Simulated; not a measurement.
**Response to strain in CsSnI3**

The parent structure is CsSnI$_{3}$ in the cubic perovskite structure (space group Pm-3m, No. 221; a = 6.2713 Å). Axes: x, y, z lie along the cube axes.

Strains are applied to the cell and any free atomic positions relax; under biaxial strain the out-of-plane vector relaxes too.

Calculations: PBE, PAW, 420 eV (no SOC).

Notes on the quantities. in-plane stress: mean in-plane stress (compression positive); energy relative to the base: free energy F.

| variant | band gap | in-plane stress | energy relative to the base | volume per atom |
|---|---|---|---|---|
| base | 0.45 eV | – | 0 meV/atom | 49.33 Å³ |
| biaxial strain −3.00 %, plane normal [001], relaxed out of plane | zero | – | +14 meV/atom | 46.98 Å³ |
| biaxial strain −2.40 %, plane normal [001], relaxed out of plane | [?] | +1.2 GPa | +9.2 meV/atom | 47.47 Å³ |
| biaxial strain −1.80 %, plane normal [001], relaxed out of plane | 0.21 eV | +0.9 GPa | [?] | 47.97 Å³ |
| biaxial strain −1.20 %, plane normal [001], relaxed out of plane | [?] | +0.6 GPa | +2.5 meV/atom | 48.47 Å³ |
| biaxial strain −0.60 %, plane normal [001], relaxed out of plane | 0.37 eV | +0.3 GPa | [?] | 48.97 Å³ |

What belongs in the blanks?


- biaxial strain −2.40 %, plane normal [001], relaxed out of plane, band gap: 0.12 eV
- biaxial strain −1.80 %, plane normal [001], relaxed out of plane, energy relative to the base: +5.3 meV/atom
- biaxial strain −1.20 %, plane normal [001], relaxed out of plane, band gap: 0.29 eV
- biaxial strain −0.60 %, plane normal [001], relaxed out of plane, energy relative to the base: +0.8 meV/atom

With I present, leaving out spin-orbit coupling can change the band edges. Stability against distortions was not tested. All final runs are without spin polarisation. Many cubic perovskites are stable only at high temperature; tilts and polar distortions were not tested. Gaps under 0.05 eV, about the width of the smearing, are given as zero. The zero or small gap of CsSnI3 under biaxial strain −3.00 %, plane normal [001], relaxed out of plane, CsSnI3 under biaxial strain −2.40 %, plane normal [001], relaxed out of plane, CsSnI3 under biaxial strain −1.80 %, plane normal [001], relaxed out of plane and CsSnI3 under biaxial strain −1.20 %, plane normal [001], relaxed out of plane can change with the level of theory.
